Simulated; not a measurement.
Take KTaO3 in the cubic perovskite structure (space group Pm-3m, No. 221; a = 3.985 Å) as the base. Axes: x, y, z lie along the cube axes.

Computed with PBEsol, scalar-relativistic without spin-orbit coupling.

For the base:

| Item | Value |
|---|---|
| Shortest interatomic distance | 1.993 Å |

The change: tensor shear ε_xy = +0.67 % (engineering shear γ = 0.0134), atoms relaxed at fixed cell.

Problem. What does the calculation give for the energy relative to the base, stress and shortest interatomic distance after the change?

Solution. The energy increases by 0.7 meV/atom; the stress (xx, yy, zz, yz, xz, xy; compression positive) comes out as (0.01, 0.01, 0.00, 0.00, 0.00, -1.34) GPa; the shortest interatomic distance is still 1.993 Å.

The cells carry an imposed strain or load. No phonon test of stability was made.
